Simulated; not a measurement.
Cost and result by functional for the adsorption energy of N on the 1x1 (001) (indexed on the two-atom tetragonal cell) surface of TiAl (cut with top plane Ti), one in a 2x2 cell, started at the site 'hollow Ti-Ti-Ti-Ti over Al at depth 1.9 Å', in the program (plane waves, PAW). Single points on the PBE structure, on one kind of machine; costs are rough ratios of the slab run's core time (references not counted) to the cheapest single point. r2SCAN's cost holds its higher cutoff (500 against 420 eV). The yardstick is r2SCAN, the highest level run here, not a measurement.

Set-up: 21 atoms, 7.9 Å thick at the start under the adsorbate (thin: gaps and levels are the slab's own); mesh 5x5x1; 0.1 eV smearing; dipole correction on; 8 atoms held, the rest relaxed; symmetry of the start imposed; no spin, no spin-orbit, no U, no dispersion correction. At the end it is bonded to Al + 4 Ti. In PBE it is, or lies within 0.03 eV of, the lowest of the starts that converged. These notes are the PBE run's. Adsorption energies are against ½ N2(g). A negative adsorption energy means that the adsorbate is more stable on the surface than in its reference.

| functional | relative cost | adsorption energy (eV) | less r2SCAN (eV) |
|---|---|---|---|
| RPBE | 1 | -3.03 | 0.78 |
| r2SCAN | 2 | -3.81 | 0.00 |
| PBE (the relaxed run's value) | – | -3.38 | 0.43 |

Of the other levels, PBE lies closest to r2SCAN (0.43 eV) and RPBE furthest (0.78 eV). Differences are of unrounded values. Closeness to the yardstick is no proof of accuracy.

The program is a first-principles code.
